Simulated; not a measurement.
Here is the system:

```
CELL_PARAMETERS angstrom
     -1.66023     1.66023     1.62702
      1.66023    -1.66023     1.62702
      1.66023     1.66023    -1.62702
ATOMIC_POSITIONS crystal
  Ta 0.00000 0.00000 0.00000
```

No spin polarisation.

Level of theory: PBE, spin-orbit coupling left out. k-mesh 28×28×28 (Γ-centred); smearing 0.1 eV (Fermi–Dirac).

What is the computed band gap?

Zero.

What space group does the calculation give?

I4/mmm (No. 139).

What stress (xx, yy, zz, yz, xz, xy; compression positive) does the calculation give?

(3.4, 3.4, 5.6, 0.0, 0.0, 0.0) GPa.

The cells carry an imposed strain or load. Stability against distortions was not tested. The final runs are not spin-polarised. The cell was made from Ta in the bcc (W type) structure (space group Im-3m, No. 229) by this change: uniaxial strain ε_zz = −2.00 %.
